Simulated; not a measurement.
By hand: formation energy of BP (CsCl type, Pm-3m) from the elements

Subject: the formation energy of BP (CsCl type, Pm-3m) from the elements. Reaction: B (R-3m) + P (black phosphorus) → BP (CsCl type). The sign is products less reactants. The value is per atom of the solid.

BP (CsCl type, Pm-3m), 2 atoms in the cell; this is a structure built by hand that this text hasn't matched to a measured one. Conventional cell: a = b = c = 2.673 Å, α = β = γ = 90.00°.

Setting: static, neutral cells (PAW) whose structures rest at the PBE+D3(BJ) level. The program runs with its default PAW set. Other levels take these structures. The lattices are those relaxed with PBE+D3(BJ), so at other levels the solids can be strained, which adds to the spread. r2SCAN was run with a D4 dispersion term, which is taken off here; PBEsol was run without one.

Total energies of the cells in eV, at zero smearing width. They compare only within one column; the weights balance every element.

```
cell                  atoms  weight       r2SCAN       PBEsol
--------------------  -----  ------  -----------  -----------
BP (CsCl type)            2     +12   -912.45303   -890.10968
B (R-3m)                 12      −1  -1878.62213  -1832.01293
P (black phosphorus)      4      −3  -3036.47913  -2960.14376
```

r2SCAN: 12 × (-912.45303) − (-1878.62213) − 3 × (-3036.47913) = 38.623 eV; dividing by 24 atoms gives 1.61 eV/atom.

PBEsol: 12 × (-890.10968) − (-1832.01293) − 3 × (-2960.14376) = 31.128 eV; dividing by 24 atoms gives 1.30 eV/atom.

What follows from the r2SCAN value: A formula unit of BP has 2 atoms, so it forms with 1.6093 × 2 = 3.219 eV, or 310.6 kJ/mol at 96.485 kJ/mol per eV.
